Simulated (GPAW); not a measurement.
## GPAW run on BaF₂ (I4mm, 3 atoms in the cell): self-consistent single point

Method of the run: PBE, GPAW PAW datasets PBE (gpaw-data 1.0.1) (plane waves; GPAW).

The input file:

```python
from ase import Atoms
from ase.units import GPa
from gpaw import GPAW, PW, FermiDirac

atoms = Atoms(['Ba', 'F', 'F'],
              cell=[[0.000000, 3.090700, 3.090700],
                    [3.090700, 0.000000, 3.090700],
                    [3.090700, 3.090700, 0.000000]],
              scaled_positions=[[0.008089, 0.008089, -0.008089],
                                [0.250000, 0.250000, 0.250000],
                                [0.750000, 0.750000, 0.750000]],
              pbc=True)

calc = GPAW(mode=PW(950),
            xc='PBE',
            kpts=(3, 3, 3),
            occupations=FermiDirac(0.01),
            nbands=-4,
            convergence={'density': 1e-05, 'bands': -2},
            symmetry={'symmorphic': False, 'tolerance': 0.0005},
            maxiter=100,
            txt='-')

atoms.calc = calc

energy = atoms.get_potential_energy()
print('Energy (eV):', round(energy, 6))
forces = atoms.get_forces()
print('Forces (eV/Ang):')
print(forces.round(5))
stress = atoms.get_stress()
print('Stress (GPa, Voigt):', (stress / GPa).round(4))
```

Output, abridged:

```
Input parameters:
  convergence: {bands: -2,
                density: 1e-05}
  kpts: [3 3 3]
  maxiter: 100
  mode: {ecut: 950.0,
         name: pw}
  nbands: -4
  occupations: {fixmagmom: False,
                name: fermi-dirac,
                width: 0.01}
  symmetry: {symmorphic: False,
             tolerance: 0.0005}
  xc: PBE

species:
  Ba:
    name: Barium
    Z: 56.0
    valence: 10
    core: 46
    charge: 0.0
    file: Ba.PBE.gz

    # Using partial waves for Ba as LCAO basis

  F:
    name: Fluorine
    Z: 9.0
    valence: 7
    core: 2
    charge: 0.0
    file: F.PBE.gz

    # Using partial waves for F as LCAO basis

Reference energy: -226706.004082  # eV

Spin-paired calculation

Convergence criteria:
 Maximum [total energy] change in last 3 cyles: 0.0005 eV / valence electron
 Maximum integral of absolute [dens]ity change: 1e-05 electrons / valence electron
 Maximum integral of absolute [eigenst]ate change: 4e-08 eV^2 / valence electron
 Maximum number of scf [iter]ations: 100

Symmetries present (total): 8
Symmetries with fractional translations: 0
27 k-points: 3 x 3 x 3 Monkhorst-Pack grid
6 k-points in the irreducible part of the Brillouin zone
       k-points in crystal coordinates                weights
   0:     0.00000000    0.00000000    0.00000000          1/27
   1:     0.33333333    0.00000000   -0.33333333          8/27
   2:     0.33333333    0.00000000    0.33333333          4/27
   3:     0.33333333    0.33333333   -0.33333333          4/27
   4:     0.33333333    0.33333333    0.00000000          2/27
   5:     0.33333333    0.33333333    0.33333333          8/27

Wave functions: Plane wave expansion
  Cutoff energy: 950.000 eV
  Number of coefficients (min, max): 3839, 3945
  Pulay-stress correction: 0.000000 eV/Ang^3 (de/decut=0.000000)

Occupation numbers: Fermi-Dirac:
  width: 0.0100  # eV

Eigensolver

Densities:
  Coarse grid: 32*32*32 grid
  Fine grid: 64*64*64 grid
  Total Charge: 0.000000

Density mixing:
  Method: separate
  Backend: pulay
  Linear mixing parameter: 0.05
  old densities: 5
  Damping of long wavelength oscillations: 50

Hamiltonian:
  XC and Coulomb potentials evaluated on a 64*64*64 grid
  External potential:
    NoExternalPotential

XC parameters: PBE with 2 nearest neighbor stencil

Number of atoms: 3
Number of atomic orbitals: 13
Number of bands in calculation: 16
Number of valence electrons: 24
Bands to converge: 14

Density initialized from atomic densities
  13 bands from LCAO basis set
  3 bands from random numbers

Atomic positions and initial magnetic moments

Positions:
   0 Ba    -0.000000   -0.000000    0.050001    ( 0.0000,  0.0000,  0.0000)
   1 F      1.545350    1.545350    1.545350    ( 0.0000,  0.0000,  0.0000)
   2 F      4.636050    4.636050    4.636050    ( 0.0000,  0.0000,  0.0000)

Unit cell:
           periodic     x           y           z      points  spacing
  1. axis:    yes    0.000000    3.090700    3.090700    32     0.1115
  2. axis:    yes    3.090700    0.000000    3.090700    32     0.1115
  3. axis:    yes    3.090700    3.090700    0.000000    32     0.1115

  Lengths:   4.370910   4.370910   4.370910
  Angles:   60.000000  60.000000  60.000000

Effective grid spacing dv^(1/3) = 0.1217

     iter     time        total  log10-change:
                         energy   eigst   dens
iter:   1 --:--:--   -18.021786   +1.72
iter:   2 --:--:--   -17.777028   +0.36  -1.14
iter:   3 --:--:--   -17.114892   +0.25  -1.19
iter:   4 --:--:--   -17.141921   +0.02  -1.40
iter:   5 --:--:--   -17.190604   -0.32  -1.50
iter:   6 --:--:--   -17.150838   -0.37  -1.93
iter:   7 --:--:--   -17.190214   -0.60  -2.15
iter:   8 --:--:--   -17.138213   -0.59  -1.92
iter:   9 --:--:--   -17.135442   -1.06  -2.57
iter:  10 --:--:--   -17.135794c  -1.27  -3.00
iter:  11 --:--:--   -17.135157c  -1.77  -2.85
iter:  12 --:--:--   -17.135142c  -2.01  -3.30
iter:  13 --:--:--   -17.135346c  -2.15  -3.42
iter:  14 --:--:--   -17.135147c  -2.14  -3.14
iter:  15 --:--:--   -17.135152c  -2.00  -4.43
   [... 7 lines left out ...]
iter:  23 --:--:--   -17.135150c  -2.70  -4.49
iter:  24 --:--:--   -17.135150c  -3.42  -4.55
iter:  25 --:--:--   -17.135150c  -3.66  -4.79
iter:  26 --:--:--   -17.135150c  -3.74  -4.91
iter:  27 --:--:--   -17.135150c  -3.58  -4.74
iter:  28 --:--:--   -17.135150c  -3.69  -5.18c
iter:  29 --:--:--   -17.135150c  -3.57  -5.08c
iter:  30 --:--:--   -17.135150c  -3.53  -5.20c
iter:  31 --:--:--   -17.135150c  -4.21  -4.93
iter:  32 --:--:--   -17.135150c  -4.37  -5.55c
iter:  33 --:--:--   -17.135150c  -4.60  -5.00
iter:  34 --:--:--   -17.135150c  -5.12  -5.92c
iter:  35 --:--:--   -17.135150c  -5.18  -5.91c
iter:  36 --:--:--   -17.135150c  -5.47  -5.64c
iter:  37 --:--:--   -17.135150c  -6.36  -6.26c
iter:  38 --:--:--   -17.135150c  -6.25  -6.30c
iter:  39 --:--:--   -17.135150c  -6.31  -5.83c
iter:  40 --:--:--   -17.135150c  -6.82  -6.11c
iter:  41 --:--:--   -17.135150c  -6.88  -6.68c
iter:  42 --:--:--   -17.135150c  -7.18  -6.57c
iter:  43 --:--:--   -17.135150c  -7.52c -6.48c

Converged after 43 iterations.

Dipole moment: (0.000000, 0.000000, -1.957604) |e|*Ang

Energy contributions relative to reference atoms: (reference = -226706.004082)

Kinetic:        +21.513919
Potential:      -20.010869
External:        +0.000000
XC:             -18.613584
Entropy (-ST):   -0.000000
Local:           -0.024616
SIC:             +0.000000
--------------------------
Free energy:    -17.135150
Extrapolated:   -17.135150

Showing only first 2 kpts
 Kpt  Band  Eigenvalues  Occupancy
  0    10      1.83053    2.00000
  0    11      1.83053    2.00000
  0    12      8.74223    0.00000
  0    13     11.15997    0.00000

  1    10      1.64841    2.00000
  1    11      1.82755    2.00000
  1    12      9.69683    0.00000
  1    13     11.53040    0.00000

Fermi level: 3.88149

Gap: 6.899 eV
Transition (v -> c):
  (s=0, k=4, n=11, [0.33, 0.33, 0.00]) -> (s=0, k=0, n=12, [0.00, 0.00, 0.00])
Direct/indirect transitions are different
Direct gap: 6.912 eV
Transition at: (s=0, k=0, n=11, [0.00, 0.00, 0.00])
Energy (eV): -17.13515

Forces in eV/Ang:
  0 Ba    0.00000    0.00000   -0.19451
  1 F     0.00000    0.00000    0.09726
  2 F     0.00000    0.00000    0.09726

Stress tensor:
    -0.011484     0.000000     0.000000
     0.000000    -0.011484    -0.000000
     0.000000    -0.000000    -0.011253
Stress (GPa, Voigt): [-1.8399 -1.8399 -1.803  -0.      0.      0.    ]
```

The run converged in 43 iterations. GPAW prints stress with tension positive.

At such cutoffs GPAW's stress carries a finite-basis (Pulay) error, which enters relaxed cells too; its log prints stress with tension positive.

The starting cell has typed, rounded lattice constants, without a prior relaxation at this level. Its lattice was rescaled by up to half a per cent. One atom was moved a little off its site on purpose. Another mesh or the band path of this cell gives a smaller gap, so this value is not converged in the mesh.
